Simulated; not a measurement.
How the bulk modulus B0 of RuAl (CsCl-type B2 structure) moves with the method

No measured value is used here.

| level (code) | value (GPa) | cell (Å³/atom) |
|---|---|---|
| LDA | 232 | 12.88 |
| PBE | ? | 13.55 |
| PBEsol | 220 | 13.18 |
| r²SCAN | 221 | 13.26 |

Question: Complete the blanks.

Answer: 
- PBE, value (GPa): 204

LDA, PBE, PBEsol, r²SCAN: the run has no spin polarisation, so it can have missed a magnetic state. LDA, PBE, PBEsol, r²SCAN: the bulk modulus is −V dP/dV from two relaxed cells at ±2 % in volume. Each level is taken at its own relaxed cell. Cutoffs differ between the levels. The program's density-functional and Hartree–Fock values are scalar-relativistic unless marked +SOC, with PAW data made under PBE.

The starting cell was built by geometry. It relaxes to the CsCl-type (B2) structure, the known phase of RuAl, with a tiny leftover tetragonal strain; the ideal structure is cubic (Pm-3m).
